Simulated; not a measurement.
# Input and output of a self-consistent single point for Nb6GePt (Pm-3, 8 atoms in the cell) (unnamed code)

Level of theory: LDA (PW92), PAW files made with PBE (plane waves; the unnamed code).

Input:

Unnamed-code input:
```yaml
crystal:
  lattice:
    - [5.06624900, 0.00000000, 0.00000000]
    - [0.00000000, 5.06624900, 0.00000000]
    - [0.00000000, 0.00000000, 5.06624900]
  atoms:
    - { symbol: Nb, position: [0.00000000, 0.50000000, 0.74989000] }
    - { symbol: Nb, position: [0.00000000, 0.50000000, 0.25011000] }
    - { symbol: Nb, position: [0.74989000, 0.00000000, 0.50000000] }
    - { symbol: Nb, position: [0.25011000, 0.00000000, 0.50000000] }
    - { symbol: Nb, position: [0.50000000, 0.74989000, 0.00000000] }
    - { symbol: Nb, position: [0.50000000, 0.25011000, 0.00000000] }
    - { symbol: Ge, position: [0.00000000, 0.00000000, 0.00000000] }
    - { symbol: Pt, position: [0.50000000, 0.50000000, 0.50000000] }
kpoints:
  mp_grid: { grid: [5, 5, 5] }
hamiltonian:
  xc: lda
  pseudopotentials: { paw: { folder: ./paw }, kind: paw }
scf:
  occupations: { method: gaussian, width: 0.1 }
output:
  forces: true
  eigenvalues: true
  stress: true
```

The program printed (abridged):

```
WARN basis.ecutwfc = 420 eV, the default
WARN dft: RAYON_NUM_THREADS=1 ignored (pool sized by the plan → 1); use --threads N
Pseudopotentials: kind: paw
Pseudopotential: Nb, paw, valence charge 13
Pseudopotential: Ge, paw, valence charge 14
Pseudopotential: Pt, paw, valence charge 18
Crystal: 8 atoms, lattice volume = 130.035 Å³
Basis set: ecut = 420 eV, 2517 PW (Γ)
Bands: 66, of which v1, the nominal top of the filled ones, is band 55 counted from 1 (54 counted from 0)
Symmetry: 24 space group operations
Space group: Pm-3 (ITA 200), of the structure as read, at distance tolerance 5.1e-5 Å
k-points: 11 of 125
PAW frozen core: Nb, regenerated for the run's functional, and the local potential with it
PAW frozen core: Ge, regenerated for the run's functional, and the local potential with it
PAW frozen core: Pt, regenerated for the run's functional, and the local potential with it
Initial density: superposition of atomic densities (chi_scale 0.1, normalization cell, long waves kept (reshape's long-wave potential 0.00 eV rms))
Initial wavefunctions: pseudopotential atomic-orbital guess
Eigensolver: davidson
Functional: x = slater, c = lda
SCF iter   1: F=—  HF=-43134.617320 eV  |F-HF|=—  |Δ(HF+E_count)|=         —  Δρ=2.06e-1  dr2=1.19e2  ethr=3.10e-3  ⟨swp⟩=5.9  Hψ=2345  notcnv=0
all-band conjugate gradients solve this SCF's bands
preconditioner: auto → Kerker (q_TF=auto, 2.653 Å⁻¹)
SCF iter   2: F=—  HF=-43123.799293 eV  |F-HF|=—  |Δ(HF+E_count)|=    1.08e1  Δρ=9.70e-2  dr2=2.66e1  ethr=3.10e-3  ⟨swp⟩=3.0  Hψ=1576  notcnv=0  defer=41
SCF iter   3: F=—  HF=-43120.741502 eV  |F-HF|=—  |Δ(HF+E_count)|=    3.06e0  Δρ=1.52e-2  dr2=5.40e-1  ethr=3.10e-3  ⟨swp⟩=3.1  Hψ=1585  notcnv=0  defer=46
SCF iter   4: F=—  HF=-43120.629193 eV  |F-HF|=—  |Δ(HF+E_count)|=   1.12e-1  Δρ=5.44e-3  dr2=1.22e-1  ethr=4.91e-4  ⟨swp⟩=2.3  Hψ=1446  notcnv=0  defer=37
SCF iter   5: F=—  HF=-43120.599256 eV  |F-HF|=—  |Δ(HF+E_count)|=   2.99e-2  Δρ=2.30e-3  dr2=1.54e-2  ethr=1.11e-4  ⟨swp⟩=2.0  Hψ=1033  notcnv=0  defer=37
SCF iter   6: F=—  HF=-43120.592780 eV  |F-HF|=—  |Δ(HF+E_count)|=   6.48e-3  Δρ=1.17e-3  dr2=6.12e-3  ethr=1.40e-5  ⟨swp⟩=2.0  Hψ=826  notcnv=0  defer=37
SCF iter   7: F=—  HF=-43120.591244 eV  |F-HF|=—  |Δ(HF+E_count)|=   1.54e-3  Δρ=2.44e-4  dr2=9.97e-5  ethr=5.56e-6  ⟨swp⟩=2.0  Hψ=925  notcnv=0  defer=37
SCF iter   8: F=—  HF=-43120.591217 eV  |F-HF|=—  |Δ(HF+E_count)|=   2.70e-5  Δρ=4.86e-5  dr2=3.81e-6  ethr=9.06e-8  ⟨swp⟩=2.0  Hψ=1251  notcnv=0  defer=37
SCF iter   9: F=—  HF=-43120.591216 eV  |F-HF|=—  |Δ(HF+E_count)|=   1.31e-6  Δρ=1.19e-5  dr2=2.80e-7  ethr=3.46e-9  ⟨swp⟩=2.0  Hψ=986  notcnv=0  defer=37
SCF iter  10: F=-43120.591216 eV  HF=-43120.591216 eV  |F-HF|=3.67e-9  |Δ(HF+E_count)|=   9.13e-8  Δρ=1.65e-6  dr2=5.02e-9  ethr=9.09e-11  ⟨swp⟩=10.6  Hψ=2838  notcnv=0
SCF 1 converged in 10 iterations: F = -43120.591216 eV  dr2 = 5.02e-9
SCF converged after 10 iterations
Free energy (F): -43120.591216 eV
Harris-Foulkes:  -43120.591216 eV  (|F-HF|=3.67e-9)
Internal energy: -43120.537614 eV  (E = F + TS)
E sigma→0 (E₀):  -43120.564415 eV
Entropy (-TS):   -0.053601 eV (-6.700 meV/atom)
Fermi energy:    19.397223 eV
--- Per-component energies (eV) ---
  E_band       = -523.101177
  E_kinetic    = 2950.348305
  E_local      = -7101.059734  (includes V_loc(G=0)·N_el)
  E_nonlocal   = 1029.739389
  E_hartree    = 2749.896817
  E_xc         = -1299.525375
  E_vxc        = -1550.508284  (∫ρ·V_xc dr)
  E_paw        = -28987.472744  (= ΣΔE_a)
  E_vpaw       = -1351.415709  (= ΣTr[D̂ρ^β])
  E_aug_tail   = 0.001356  (compensation charges beyond the density's cutoff)
  E_ewald      = -12467.392025
  E_core_change = 4.926397  (= ΣΔE_core)
  E_smearing   = -0.053601  (= −TS)
  E_closure    = -0.000000  (closes the sum)
  Σ components = -43120.591216   (vs F -43120.591216, Δ=0.00e0)
--- Forces (eV/Å), atoms counted from 1 ---
  atom   1  Nb     0.00000000     0.00000000    -0.22621495
  atom   2  Nb     0.00000000     0.00000000     0.22621495
  atom   3  Nb    -0.22621495     0.00000000     0.00000000
  atom   4  Nb     0.22621495     0.00000000     0.00000000
  atom   5  Nb     0.00000000    -0.22621495     0.00000000
  atom   6  Nb    -0.00000000     0.22621495     0.00000000
  atom   7  Ge    -0.00000000     0.00000000     0.00000000
  atom   8  Pt     0.00000000    -0.00000000     0.00000000
  max |Σ_I F_I| component: 2.78e-17 eV/Å
--- Stress (GPa, compression-positive) ---
        2.787296       0.000000       0.000000
        0.000000       2.787296       0.000000
        0.000000       0.000000       2.787296
  P = ⅓ Tr σ = 2.7873 GPa (27.873 kbar)
  The stress holds the Pulay correction. Without it, at fixed plane waves, as pw.x and ABINIT print it: P = 2.7658 GPa
--- Band table (eV; the first three rows and the last of 11) ---
  k-point 0: bands = ["-80.0622", "-35.2266", "-35.1006", "-35.1006", "-34.7630", "-34.7630", "-34.7630", "-34.0642", "-34.0642", "-34.0642", "-12.5061", "-12.5061", "-12.2816", "-11.5736", "-11.5736", "-11.5736", "-11.0459", "-11.0459", "-11.0459", [...]
  k-point 1: bands = ["-80.0622", "-35.2099", "-35.1114", "-35.0756", "-34.7990", "-34.7630", "-34.7619", "-34.0654", "-34.0641", "-34.0613", "-12.4973", "-12.4305", "-12.1715", "-11.5715", "-11.5666", "-11.5114", "-11.1006", "-11.0934", "-11.0510", [...]
  k-point 2: bands = ["-80.0622", "-35.1754", "-35.1388", "-34.9989", "-34.8913", "-34.7630", "-34.7601", "-34.0675", "-34.0641", "-34.0567", "-12.4728", "-12.4385", "-11.6442", "-11.5695", "-11.5560", "-11.3609", "-11.1910", "-11.1336", "-11.1156", [...]
  k-point 10: bands = ["-80.0622", "-35.0383", "-35.0120", "-35.0120", "-34.9031", "-34.9031", "-34.8885", "-34.0575", "-34.0571", "-34.0571", "-11.7186", "-11.7186", "-11.6884", "-11.4695", "-11.4508", "-11.2844", "-11.2844", "-11.1323", [...]
```

The run converged in 10 iterations.

The starting cell comes from a database of computed structures (which also holds hypothetical and non-ambient phases and stackings), without a prior relaxation at this level. Its lattice was rescaled by a random factor within 2.5 % of one. Spin-orbit coupling is off. Spin polarisation is off. The unnamed code's pressure includes its estimate of the finite-basis (Pulay) stress.
